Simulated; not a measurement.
Smallest direct gap on the k points sampled of PdGeS₃ (C2/m, No. 12, 10 atoms in the cell; start mp-541785) at several levels of theory

No measured value is used here.

| level (code) | value (eV) |
|---|---|
| LDA | 1.16 |
| PBEsol | ___ |
| r²SCAN | 1.61 |
| dielectric-dependent PBEsol hybrid | ___ |
| HSE06 | 2.38 |
| HSE06+SOC | 2.38 |
| PBE0 | 3.07 |

Q: Fill in the missing entries.

A: 
- PBEsol, value (eV): 1.24
- dielectric-dependent PBEsol hybrid, value (eV): 2.01

At these levels the smallest gap is indirect and lower: LDA 0.93, PBEsol 0.98, r²SCAN 1.28, dielectric-dependent PBEsol hybrid 1.75, HSE06 2.12, HSE06+SOC 2.12, PBE0 2.81 eV. Computed values are for a static lattice. Spin–orbit coupling is included only where a level's name says +SOC; with heavier elements it mostly lowers gaps and can invert bands.  The dielectric-dependent PBEsol hybrid took an exact-exchange fraction of 0.114 (1/ε∞ as computed). Values are at the PBE-D3(BJ) cell. Cutoffs and k meshes differ between the levels. The program's density-functional and Hartree–Fock values are scalar-relativistic unless marked +SOC, with PAW data made under PBE.

A start named mp-… is a Materials Project structure, which need not be a measured phase.
